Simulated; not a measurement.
Input and output of a self-consistent single point for LaPb3 (P4mm, 4 atoms in the cell) (unnamed code).

Method of the run: LDA (PW92), harder PAW files (source: dft) made with PBE (plane waves; the unnamed code).

```xyz
4
Lattice="4.9335 0.0000 0.0000 0.0000 4.9335 0.0000 0.0000 0.0000 4.9335" Properties=species:S:1:pos:R:3 pbc="T T T"
La     0.0000     0.0000     0.0500
Pb     0.0000     2.4667     2.4667
Pb     2.4667     0.0000     2.4667
Pb     2.4667     2.4667     0.0000
```

Reference input (self-consistent single point, DFT, LDA (PW92), plane waves, default PAW files made with PBE): basis.ecutwfc = 30.9 Ry; kpoints.mp_grid.grid = 5 5 5; hamiltonian.xc = lda; hamiltonian.pseudopotentials = {kind: paw} (the program's default PAW files); scf.occupations.method = gaussian; scf.occupations.width = 0.0073 Ry. This run's input differs from it in these lines:

Unnamed-code input:
```diff
@@ -11,3 +11,3 @@
 basis:
-  ecutwfc: 30.9 Ry
+  ecutwfc: 19.8 Ry
 kpoints:
@@ -16,3 +16,3 @@
   xc: lda
-  pseudopotentials: { kind: paw }
+  pseudopotentials: { kind: paw, source: dft }
 scf:
```

Log, with long lists cut:

```
SCF iter   1: F=—  HF=-51024.161592 eV  |F-HF|=—  |Δ(HF+E_count)|=         —  Δρ=1.37e-1  dr2=3.18e1  ethr=3.10e-3  ⟨swp⟩=4.3  Hψ=2494  notcnv=0
all-band conjugate gradients solve this SCF's bands
preconditioner: auto → Kerker (q_TF=auto, 2.534 Å⁻¹)
SCF iter   2: F=—  HF=-51017.040089 eV  |F-HF|=—  |Δ(HF+E_count)|=    7.12e0  Δρ=4.77e-2  dr2=3.13e0  ethr=3.10e-3  ⟨swp⟩=4.2  Hψ=1933  notcnv=0  defer=44
   [... lines left out ...]
SCF iter   5: F=—  HF=-51015.890536 eV  |F-HF|=—  |Δ(HF+E_count)|=   5.05e-3  Δρ=4.98e-4  dr2=3.23e-4  ethr=3.14e-5  ⟨swp⟩=3.1  Hψ=1388  notcnv=0  defer=42
SCF iter   6: F=—  HF=-51015.890453 eV  |F-HF|=—  |Δ(HF+E_count)|=   8.36e-5  Δρ=1.04e-4  dr2=2.45e-5  ethr=4.20e-7  ⟨swp⟩=2.3  Hψ=1318  notcnv=0  defer=42
SCF iter   7: F=—  HF=-51015.890445 eV  |F-HF|=—  |Δ(HF+E_count)|=   7.34e-6  Δρ=1.76e-5  dr2=4.74e-7  ethr=3.18e-8  ⟨swp⟩=2.2  Hψ=1299  notcnv=0  defer=42
SCF iter   8: F=-51015.890445 eV  HF=-51015.890445 eV  |F-HF|=3.20e-8  |Δ(HF+E_count)|=   2.33e-8  Δρ=4.87e-6  dr2=4.22e-8  ethr=1.30e-10  ⟨swp⟩=13.6  Hψ=4182  notcnv=0
SCF 1 converged in 8 iterations: F = -51015.890445 eV  dr2 = 4.22e-8
Free energy (F): -51015.890445 eV
Internal energy: -51015.884535 eV  (E = F + TS)
E sigma→0 (E₀):  -51015.887490 eV
Entropy (-TS):   -0.005911 eV (-1.478 meV/atom)
Fermi energy:    13.069500 eV
--- Forces (eV/Å), atoms counted from 1 ---
  atom   1  La    -0.00000000     0.00000000    -0.24820298
  atom   2  Pb     0.00000000     0.00000000     0.13014560
  atom   3  Pb    -0.00000000     0.00000000     0.13014560
  atom   4  Pb     0.00000000     0.00000000    -0.01231991
--- Stress (GPa, compression-positive) ---
       -3.211238       0.000000       0.000000
        0.000000      -3.211238       0.000000
        0.000000       0.000000      -3.229446
  P = ⅓ Tr σ = -3.2173 GPa (-32.173 kbar)
  The stress holds the Pulay correction. Without it, at fixed plane waves, as pw.x and ABINIT print it: P = -302.9348 GPa
```

The run converged in 8 iterations. Against the reference run the pressure stays at -3.22 GPa and the largest force goes from 0.215 to 0.248 eV/Å.

The starting cell comes from a database of computed structures (which also holds hypothetical and non-ambient phases and stackings), without a prior relaxation at this level. Its lattice was rescaled by up to half a per cent. One atom was moved a little off its site on purpose. The unnamed code's pressure includes its estimate of the finite-basis (Pulay) stress. Without the estimate this run gives -302.93 GPa. The cutoff lies below the one recommended for these files.
